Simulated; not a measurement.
Here is the system:

End structure of H on the 1x1 (001) surface of TiAl3 (cut with top plane 2 Al), one in a 1x1 cell, started at the site 'top Al':

```xyz
11
Lattice="3.8462 0.0000 0.0000 0.0000 3.8462 0.0000 0.0000 0.0000 28.0000" Properties=species:S:1:pos:R:3 pbc="T T T"
Al     1.9231     0.0000     9.7989
Al     0.0000     1.9231     9.7989
Al     0.0000     0.0000    11.9036
Ti     1.9231     1.9231    11.8388
Al     0.0000     1.9231    13.9971
Al     1.9231     0.0000    14.0128
Al     1.9231     1.9231    16.1265
Ti     0.0000     0.0000    16.1795
Al     1.9231     0.0000    18.2995
Al     0.0000     1.9231    18.0658
H      1.9231     0.0000    19.9123
```

Slab: 11 atoms, 8.4 Å thick at the start under the adsorbate (thin: gaps and levels are the slab's own); k 8x8x1, smearing 0.1 eV, dipole-corrected; 4 atoms held, the rest relaxed; held to the start's symmetry, so lower structures may exist; no spin, no spin-orbit, no U, no dispersion correction. At the end it is bonded to Al. In PBE it is, or lies within 0.03 eV of, the lowest of the starts that converged.

A negative adsorption energy means that the adsorbate is more stable on the surface than in its reference.

What is the computed change of the step from the bottom to the top vacuum level, against the clean slab (PBE)?

0.90 eV

What adsorption energy against ½ H2(g) does PBE give?

1.12 kcal/mol

Give the change of the work function at the level PBE.

0.88 eV

Give the work function of the top face at the level PBE.

5.13 eV
